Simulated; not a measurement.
# FeSi (space group P2_13, No. 198; non-magnetic)

```
FeSi
1.0
    4.44801     0.00000     0.00000
    0.00000     4.44801     0.00000
    0.00000     0.00000     4.44801
Fe Si
4 4
Direct
  0.13618   0.13618   0.13618
  0.63618   0.36382   0.86382
  0.86382   0.63618   0.36382
  0.36382   0.86382   0.63618
  0.84091   0.84091   0.84091
  0.34091   0.65909   0.15909
  0.15909   0.34091   0.65909
  0.65909   0.15909   0.34091
```

Computed with PBE/PAW, scalar-relativistic without spin-orbit coupling. Γ-centred 11×11×11 mesh, Fermi–Dirac width 0.05 eV.

| Property | Value |
|---|---|
| Volume per atom | 11.00 Å³ |
| Density | 6.33 g/cm³ |
| Band gap | 0.16 eV (indirect; edges taken from the points of the 11×11×11 mesh, so the true PBE gap may be slightly smaller) |
| Total energy | -2558.658 eV/atom (σ→0; compares only within this code and set-up) |

Whether these cells are dynamically stable was not tested. Seeded moments were not kept for the base. All final runs are without spin polarisation. The zero or small gap of FeSi can change with the level of theory.
